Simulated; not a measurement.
We consider cubic perovskite KNiF3, described by PBE0 (PAW).

Input file:

Input:
```yaml
crystal:
  lattice:
    - [3.9650035232, 0.0, 0.0]
    - [0.0, 3.9650035232, 0.0]
    - [0.0, 0.0, 3.9650035232]
  atoms:
    - { symbol: K, position: [0.0, 0.0, 0.0], spin: 0.0 }
    - { symbol: Ni, position: [0.5, 0.5, 0.5], spin: 2.0 }
    - { symbol: F, position: [0.5, 0.0, 0.5], spin: 0.0 }
    - { symbol: F, position: [0.0, 0.5, 0.5], spin: 0.0 }
    - { symbol: F, position: [0.5, 0.5, 0.0], spin: 0.0 }
basis:
  ecutwfc: 460
  ecutrho_ratio: 4
  xc_grid: 2
kpoints:
  mp_grid: { grid: [6, 6, 6] }
hamiltonian:
  xc: pbe0
  dispersion: none
  pseudopotentials: { kind: paw }
scf:
  occupations: { method: fermi_dirac, width: 0.01 }
  convergence: { dr2_threshold: 0.0000000005 }
output:
  forces: true
  stress: true
  eigenvalues: true
magnetization:
  spin_polarized: true
```

Q: How many irreducible k-points, plane waves at Γ does the program set up, and what pressure does the run end with?

A: 20 irreducible k-points, 1365 plane waves at Γ; P = 4.89 GPa, so the cell is compressed and would expand at this level.

Output (set-up and result lines):

```
WARN output.stress: scf.exx.energy_threshold = 1e-6 eV is looser than the 5e-8 eV advised for a stress under a hybrid functional (1e-8 eV for each atom of the …
Crystal: 5 atoms, lattice volume = 62.335 Å³
Basis set: ecut = 460 eV, 1365 PW (Γ), exchange–correlation on 60×60×60 points (8 copies of the dense FFT grid, shifted against one another)
Bands: 30, of which v1, the nominal top of the filled ones, is band 24 counted from 1 (23 counted from 0)
Symmetry: 48 space group operations
Space group: Pm-3m (ITA 221), of the structure as read, at distance tolerance 4.0e-5 Å
k-points: 20 of 216
Initial density: superposition of atomic densities (chi_scale 0.1, normalization cell, long waves kept (reshape's long-wave potential 0.00 eV rms))
Functional: x = pbe(κ = 0.804, μ = 0.2195149727645171), c = pbe(β = 0.06672455060314922), warm-up for x = 0.75 pbe(κ = 0.804, μ = 0.2195149727645171) + 0.25 exact, c = pbe(β = 0.06672455060314922)
spin=Collinear: Kerker preconditioning applied to the charge; magnetization (m = ρ↑ − ρ↓) channel mixes plain (no charge-response kernel on spin).
Crystal: 5 atoms, lattice volume = 62.335 Å³
Initial density: handed on by an earlier stage of this run
Functional: x = 0.75 pbe(κ = 0.804, μ = 0.2195149727645171) + 0.25 exact, c = pbe(β = 0.06672455060314922)
Crystal: 5 atoms, lattice volume = 62.335 Å³
SCF 3 converged in 8 iterations: F = -9806.183343 eV  dr2 = 4.65e-11
Crystal: 5 atoms, lattice volume = 62.335 Å³
SCF 4 converged in 4 iterations: F = -9806.183342 eV  dr2 = 3.91e-11
Magnetization: 2.0000 μB (25.0000 up, 23.0000 down)
Free energy (F): -9806.183342 eV
Internal energy: -9806.183342 eV  (E = F + TS)
E sigma→0 (E₀):  -9806.183342 eV
Fermi energy:    7.494235 eV
--- Forces (eV/Å), atoms counted from 1 ---
  atom   1  K     -0.00000000     0.00000000     0.00000000
  atom   2  Ni     0.00000000    -0.00000000     0.00000000
  atom   3  F      0.00000000    -0.00000000     0.00000000
  atom   4  F      0.00000000     0.00000000     0.00000000
  atom   5  F      0.00000000     0.00000000     0.00000000
--- Stress (GPa, compression-positive) ---
        4.886136       0.000000       0.000000
        0.000000       4.886136       0.000000
        0.000000       0.000000       4.886136
  P = ⅓ Tr σ = 4.8861 GPa (48.861 kbar)
```

The cell is one volume of an energy–volume scan, off the minimum.

The PAW data were made under PBE.

The run is spin-polarised with parallel starting moments, which need not be the measured order.

Note: the magnetic order was assumed, not searched for or taken from measurement. Note: this is a single point at a fixed cubic cell, whose stability against distortion was not checked.
